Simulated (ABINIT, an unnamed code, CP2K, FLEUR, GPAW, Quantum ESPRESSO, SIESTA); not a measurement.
## Code comparison for InHO₂ (Pmn2_1, 8 atoms in the cell)

Self-consistent single point, at a second geometry (lattice scaled by 0.98). First geometry:

```
CELL_PARAMETERS angstrom
      3.29850     0.00000     0.00000
      0.00000     4.59052     0.00000
      0.00000     0.00000     5.30213
ATOMIC_POSITIONS crystal
  In 0.00000 0.72794 0.00035
  In 0.50000 0.27206 0.50035
  H  0.00000 0.80110 0.47911
  H  0.50000 0.19890 0.97911
  O  0.00000 0.52282 0.63851
  O  0.50000 0.47718 0.13851
  O  0.00000 0.98158 0.36403
  O  0.50000 0.01842 0.86403
```

Shared settings, as the unnamed code writes them: kpoints.mp_grid.grid = 7 5 4; scf.occupations.method = fermi_dirac; scf.occupations.width = 0.01 eV. Potentials and cutoffs stand in the table.

| code | model | ΔF from the first geometry (meV/atom) | pressure (GPa) | largest force (eV/Å) | gap on the mesh (eV) | cutoff |
|---|---|---|---|---|---|---|
| ABINIT | LDA (PW92), norm-conserving pseudopotentials (PseudoDojo nc-sr-04 LDA standard) | -0.3 | 5.58 | 1.125 | 2.324 | 84 Ry |
| FLEUR | LDA (Perdew-Zunger), all-electron FLAPW (FLEUR), scalar-relativistic valence | – | – | 1.342 | 2.177 | Kmax 4.7 1/bohr |
| Quantum ESPRESSO | LDA (PZ), GBRV 1.5 ultrasoft (LDA) pseudopotentials | 2.3 | 5.52 | 1.599 | 2.286 | 40 Ry |
| unnamed code | LDA (PW92), PAW files made with PBE | 2.1 | 5.74 | 1.203 | 2.294 | 420 eV |
| SIESTA | LDA PW92, numerical atomic orbitals DZP, PseudoDojo LDA standard norm-conserving potentials (rewritten from UPF to PSML) | 6.9 | 7.81 | 1.583 | 2.297 | grid 300 Ry |
| CP2K | LDA (Pade form), GPW, DZVP-MOLOPT-SR-GTH basis, GTH-PADE potentials (GTH_POTENTIALS) | 11.1 | 9.11 | 1.320 | 2.244 | grid 500 Ry |
| GPAW | LDA (Perdew-Wang 92), GPAW PAW datasets LDA (gpaw-data 1.0.1) | 0.7 | – | 1.304 | 2.285 | 950 eV |

For Quantum ESPRESSO (by 0.8 GPa) and the unnamed code (by 0.6 GPa) the energy change implies a higher mean pressure, against the two pressures, than for the other programs: a sign of finite-basis (Pulay) stress.

Size of the force on each atom (eV/Å): Sizes of forces hide their directions.

| code | In1 | In2 | H3 | H4 | O5 | O6 | O7 | O8 |
|---|---|---|---|---|---|---|---|---|
| ABINIT | 0.163 | 0.163 | 1.125 | 1.125 | 0.125 | 0.125 | 1.079 | 1.079 |
| FLEUR | 0.438 | 0.438 | 1.258 | 1.258 | 0.195 | 0.195 | 1.342 | 1.342 |
| Quantum ESPRESSO | 0.129 | 0.129 | 1.599 | 1.599 | 0.091 | 0.091 | 1.574 | 1.574 |
| unnamed code | 0.162 | 0.162 | 1.203 | 1.203 | 0.113 | 0.113 | 1.176 | 1.176 |
| SIESTA | 0.272 | 0.272 | 1.583 | 1.583 | 0.265 | 0.265 | 1.500 | 1.500 |
| CP2K | 0.223 | 0.223 | 1.320 | 1.320 | 0.240 | 0.243 | 1.231 | 1.217 |
| GPAW | 0.131 | 0.131 | 1.304 | 1.304 | 0.085 | 0.085 | 1.291 | 1.291 |

A dash marks a value that a program does not give, or that is left out as unsure.

Gaps are read on the mesh.

The spread over the programs that give each value: pressure within 3.59 GPa; largest force within 0.474 eV/Å; gap on the mesh within 0.147 eV.

SIESTA and CP2K use small atom-centred bases, whose incompleteness enters pressures, forces and empty levels differently from a plane-wave cutoff. FLEUR treats all electrons, but the usual bases taken here (sphere radii, linearisation, local orbitals, empty states) were not tested for convergence, so the values are no reference for the others. The unnamed code's pressure is given at a fixed set of plane waves, as the other plane-wave codes print theirs; with its correction for the finite basis it is 6.36 GPa (the shift of 0.62 GPa shows how far the cutoff is from converged). The pressure of GPAW is left out: its cutoff lies under the one at which its stress was checked. The same LDA comes in different parametrisations, which differ slightly. In the pressure, SIESTA (by 2.22) and CP2K (by 3.53) lie more than 1 GPa from the median of the plane-wave programs. In the force vectors, ABINIT (by 0.155), FLEUR (by 0.293), Quantum ESPRESSO (by 0.346), SIESTA (by 0.329) and CP2K (by 0.141) lie more than 0.08 eV/Å from the median of the plane-wave programs.

The starting cell comes from a database of computed structures (which also holds hypothetical and non-ambient phases and stackings), without a prior relaxation at this level. For this run, on top of that: lattice scaled by 0.98.

Keys are those of the unnamed code.
